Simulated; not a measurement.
```
CELL_PARAMETERS angstrom
     17.50000     0.00000     0.00000
      0.00000    18.50000     0.00000
      0.00000     0.00000     6.24710
ATOMIC_POSITIONS crystal
  Zn 0.37326 0.43078 0.99794
  S  0.39747 0.44400 0.37767
  Zn 0.37326 0.56922 0.49794
  S  0.39747 0.55600 0.87767
  Zn 0.50000 0.36156 0.49794
  S  0.50000 0.38801 0.87767
  Zn 0.50000 0.63844 0.99794
  S  0.50000 0.61199 0.37767
  Zn 0.62674 0.43078 0.99794
  S  0.60253 0.44400 0.37767
  Zn 0.62674 0.56922 0.49794
  S  0.60253 0.55600 0.87767
  H  0.30197 0.39185 0.90851
  H  0.33538 0.41009 0.45894
  H  0.30197 0.60815 0.40851
  H  0.33538 0.58991 0.95894
  H  0.50000 0.28369 0.40851
  H  0.50000 0.32019 0.95893
  H  0.50000 0.71631 0.90851
  H  0.50000 0.67981 0.45893
  H  0.69803 0.39185 0.90851
  H  0.66462 0.41009 0.45894
  H  0.69803 0.60815 0.40851
  H  0.66462 0.58991 0.95894
```

The numbers are results of PBE (plane waves to 420 eV, PAW), not measurements. Mesh 1×1×6. No spin polarisation. Periodic along z alone, with about 11 Å of vacuum beside it. An idealised model, cut from the bulk lattice. It keeps the symmetry and period of its start, so it need not be a minimum against all distortions.

**Question.** Tabulate the two highest filled and two lowest empty levels along the axis, from the valence top.

**Answer.** 
| k (2π/c) | v2 (eV) | v1 (eV) | c1 (eV) | c2 (eV) |
|---|---|---|---|---|
| 0.000 | 0.00 | 0.00 | 4.36 | 4.40 |
| 0.042 | 0.00 | 0.00 | 4.34 | 4.40 |
| 0.083 | -0.01 | -0.01 | 4.30 | 4.42 |
| 0.125 | -0.02 | -0.02 | 4.25 | 4.45 |
| 0.167 | -0.04 | -0.04 | 4.19 | 4.48 |
| 0.208 | -0.06 | -0.06 | 4.15 | 4.51 |
| 0.250 | -0.08 | -0.08 | 4.12 | 4.54 |
| 0.292 | -0.11 | -0.11 | 4.12 | 4.53 |
| 0.333 | -0.14 | -0.14 | 4.13 | 4.46 |
| 0.375 | -0.18 | -0.18 | 4.17 | 4.43 |
| 0.417 | -0.21 | -0.21 | 4.23 | 4.44 |
| 0.458 | -0.24 | -0.24 | 4.29 | 4.44 |
| 0.500 | -0.27 | -0.27 | 4.37 | 4.37 |
